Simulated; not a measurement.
Consider a 16-atom cell of Ga(Sb,P) started in the zinc blende structure, site fractions Sb 0.875, P 0.125, short-range order -0.14 among the nearest mixed sites (0 is random, a negative value favours unlike neighbours), space group F-43m at the end, an ordered arrangement that its symmetry holds. Its start:

```yaml
crystal:
  lattice:
    - [0.00000, 6.09222, 6.09222]
    - [6.09222, 0.00000, 6.09222]
    - [6.09222, 6.09222, 0.00000]
  atoms:
    - { symbol: Ga, position: [0.99829, 0.00512, 0.99829] }
    - { symbol: Ga, position: [0.97030, 0.00990, 0.50990] }
    - { symbol: Ga, position: [0.99829, 0.49829, 0.99829] }
    - { symbol: Ga, position: [0.99829, 0.49829, 0.50512] }
    - { symbol: Ga, position: [0.50990, 0.00990, 0.97030] }
    - { symbol: Ga, position: [0.50990, 0.00990, 0.50990] }
    - { symbol: Ga, position: [0.50512, 0.49829, 0.99829] }
    - { symbol: Ga, position: [0.50990, 0.47030, 0.50990] }
    - { symbol: Sb, position: [0.12928, 0.12072, 0.12928] }
    - { symbol: Sb, position: [0.12928, 0.12072, 0.62072] }
    - { symbol: Sb, position: [0.12500, 0.62500, 0.12500] }
    - { symbol: Sb, position: [0.12928, 0.62928, 0.62072] }
    - { symbol: Sb, position: [0.62072, 0.12072, 0.12928] }
    - { symbol: P, position: [0.62500, 0.12500, 0.62500] }
    - { symbol: Sb, position: [0.62072, 0.62928, 0.12928] }
    - { symbol: Sb, position: [0.62072, 0.62928, 0.62072] }
```

The mixing enthalpy is taken against the end members in the zinc blende type, relaxed in the same cell and mesh.

Level of theory: PBE (plane waves to 420 eV, PAW). Scalar-relativistic, without spin–orbit coupling; with elements this heavy it can move edges by tenths of an eV. Its k-point mesh 4×4×4, Fermi–Dirac width 0.01 eV.

| end member | weight | volume per atom (Å³) | PBE gap (eV) |
|---|---|---|---|
| GaSb | 0.875 | 30.08 | 0.00 |
| GaP | 0.125 | 20.88 | 1.57 |

**Question.** Predict the alloy's volume, bond lengths, mixing enthalpy and gap.

**Answer.** 
| Item | Value |
|---|---|
| volume per atom | 28.74 Å³ |
| Ga–Sb bonds (within 1.22 times the sum of covalent radii) | 2.677 Å on average, from 2.650 to 2.709 (28) |
| Ga–P bonds (within 1.22 times the sum of covalent radii) | 2.496 Å on average, from 2.496 to 2.496 (4) |
| mixing enthalpy per site of the mixed sublattice | 62 meV |
| departure of the mean lattice parameter from Vegard's line | under 0.15 %, inside the noise of the relaxations |
| PBE gap over the mesh and listed points off it | closed or nearly so |
